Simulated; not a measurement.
Consider CdSiP₂ in the chalcopyrite structure (space group I-42d, No. 122; a = 5.644 Å, c = 10.500 Å).

It is then changed as follows: a hydrostatic pressure of 0.9 GPa.

Levels (PAW): PBEsol (420 eV, no spin-orbit coupling); r2SCAN (500 eV, no SOC); HSE06 (420 eV, without spin-orbit coupling).

One geometry, relaxed with PBEsol, under each level:

```tsv
level	band gap	lowest conduction level above the VBM at special points	pressure
PBEsol	1.21 eV	Γ 1.21 eV; S₀ 1.65 eV; S 1.65 eV; M 1.79 eV	0.89 GPa
r2SCAN	…	…	…
HSE06	1.97 eV	Γ 1.97 eV; S₀ 2.44 eV; S 2.44 eV	–
```

Q: Give the withheld r2SCAN results.

A: 
- r2SCAN, band gap: 1.57 eV
- r2SCAN, lowest conduction level above the VBM at special points: Γ 1.57 eV; S₀ 1.99 eV; S 1.99 eV; M 2.16 eV
- r2SCAN, pressure: 2.26 GPa

Single points use the geometry relaxed with PBEsol. Their cutoffs differ, which shifts pressures a little. Load acts through the strain it causes; cell and atoms are relaxed under it. Whether these cells are dynamically stable was not tested.
